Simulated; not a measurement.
Band offsets of BaHfO3 less SrHfO3 at a (001) junction, both in the cubic perovskite type (SrHfO3 held in this type, which need not be the stable form; untilted and non-polar, as the cell's symmetry holds it, where a distortion can lie lower) on the lattice of SrHfO3, plain interfaces, from a 4/4 superlattice relaxed at PBE. Every level ran on that geometry; hybrids on coarser meshes.

Values marked by level come from PBE (plane waves to 420 eV, PAW); HSE06 (plane waves to 420 eV, PAW). Geometries and values that name no level are of the first. Scalar-relativistic, without spin–orbit coupling; PBE gaps are too small against experiment. Its k-point mesh 6×6×1, Fermi–Dirac width 0.01 eV. HSE06 ran on meshes of its own (5×5×5, 4×4×1); its edges and gaps are taken over the mesh and over extra points off it, mostly where PBE has its edges.

```csv
level,valence offset (eV),conduction offset (eV),alignment
PBE,-0.12,–,–
"HSE06 edges, PBE line-up",(withheld),(withheld),(withheld)
HSE06,(withheld),(withheld),–
```

Q: Some entries are withheld; supply them.

A: 
- HSE06 edges, PBE line-up, valence offset (eV): -0.13
- HSE06 edges, PBE line-up, conduction offset (eV): -0.33
- HSE06 edges, PBE line-up, alignment: type II
- HSE06, valence offset (eV): -0.16
- HSE06, conduction offset (eV): -0.35

Against the last row, PBE's valence offset differs by +0.04 eV (PBE less that row).
